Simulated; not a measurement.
Ge2Sb2Te5: pressure series

Start from Ge$_{2}$Sb$_{2}$Te$_{5}$ in the Petrov stacking (layers Te–Sb–Te–Ge–Te–Te–Ge–Te–Sb along c, with Ge rather than Sb next to the van der Waals gap; space group P-3m1, No. 164; a = 4.234 Å, c = 17.436 Å). Other stackings, such as Kooi's with Sb next to the gap, share this space group and were not run here.

Cell and atoms are relaxed at each pressure.

All numbers come from plane-wave PAW DFT at the PBE-D3(BJ) level (unnamed code 420 eV), no spin-orbit coupling, earlier PAW set.

Notes on the quantities. enthalpy: H = E + PV relative to the base's energy.

```
case              volume per atom       enthalpy  c/a ratio
----------------  ---------------  -------------  ---------
base                     30.08 Å³              –      4.118
pressure −1 GPa                 ?  -0.19 eV/atom          ?
pressure 0.3 GPa         29.91 Å³  +0.06 eV/atom      4.114
pressure 0.7 GPa         29.68 Å³  +0.13 eV/atom      4.108
pressure 1.5 GPa         28.24 Å³  +0.27 eV/atom      4.040
pressure 3 GPa           27.41 Å³  +0.53 eV/atom      4.029
pressure 5 GPa           26.52 Å³  +0.87 eV/atom      4.043
pressure 7.5 GPa         25.60 Å³  +1.28 eV/atom      4.088
pressure 10 GPa          24.82 Å³  +1.67 eV/atom      4.141
```

Task: What belongs in the blanks?

Result: 
- pressure −1 GPa, volume per atom: 30.74 Å³
- pressure −1 GPa, c/a ratio: 4.153

Load acts through the strain it causes; cell and atoms are relaxed under it. Whether these cells are dynamically stable was not tested. No other phases were tried under pressure. All final runs are without spin polarisation. The program warned that a D3 coordination switch lies within reach, so dispersion energies are less smooth here.
